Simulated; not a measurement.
A structure of (Ge)6/(Sn)2 zinc blende (001) superlattice on Ge off equilibrium:

```yaml
crystal:
  lattice:
    - [4.07765, 0.00000, 0.00000]
    - [0.00000, 4.07765, 0.00000]
    - [0.00000, 0.00000, 24.51314]
  atoms:
    - { symbol: Ge, position: [0.00000, 0.00000, 0.00000] }
    - { symbol: Ge, position: [0.50000, 0.00000, 0.05865] }
    - { symbol: Ge, position: [0.50000, 0.50000, 0.11730] }
    - { symbol: Ge, position: [0.00000, 0.50000, 0.17595] }
    - { symbol: Ge, position: [0.00000, 0.00000, 0.23459] }
    - { symbol: Ge, position: [0.50000, 0.00000, 0.29324] }
    - { symbol: Ge, position: [0.50000, 0.50000, 0.35189] }
    - { symbol: Ge, position: [0.00000, 0.50000, 0.41054] }
    - { symbol: Ge, position: [0.00000, 0.00000, 0.46919] }
    - { symbol: Ge, position: [0.50000, 0.00000, 0.52784] }
    - { symbol: Ge, position: [0.50000, 0.50000, 0.58649] }
    - { symbol: Ge, position: [0.00000, 0.50000, 0.64514] }
    - { symbol: Sn, position: [0.00000, 0.00000, 0.71149] }
    - { symbol: Sn, position: [0.50000, 0.00000, 0.78554] }
    - { symbol: Sn, position: [0.50000, 0.50000, 0.85959] }
    - { symbol: Sn, position: [0.00000, 0.50000, 0.93365] }
```

Method: PBE (plane waves to 420 eV, PAW). Scalar-relativistic, without spin–orbit coupling. Its k-point mesh 8×8×2, Fermi–Dirac width 0.01 eV.

What forces act on the atoms (eV/Å, in the order given), and what is the pressure?


| atom | Fx | Fy | Fz |
|---|---|---|---|
| Ge1 | 0.000 | 0.000 | 0.166 |
| Ge2 | 0.000 | 0.000 | -0.009 |
| Ge3 | 0.000 | 0.000 | 0.013 |
| Ge4 | 0.000 | 0.000 | 0.003 |
| Ge5 | 0.000 | 0.000 | 0.009 |
| Ge6 | 0.000 | 0.000 | -0.004 |
| Ge7 | 0.000 | 0.000 | 0.004 |
| Ge8 | 0.000 | 0.000 | -0.009 |
| Ge9 | 0.000 | 0.000 | -0.003 |
| Ge10 | 0.000 | 0.000 | -0.013 |
| Ge11 | 0.000 | 0.000 | 0.009 |
| Ge12 | 0.000 | 0.000 | -0.166 |
| Sn13 | 0.000 | 0.000 | -0.375 |
| Sn14 | 0.000 | 0.000 | 0.204 |
| Sn15 | 0.000 | 0.000 | -0.204 |
| Sn16 | 0.000 | 0.000 | 0.375 |

Pressure: 3.30 GPa.
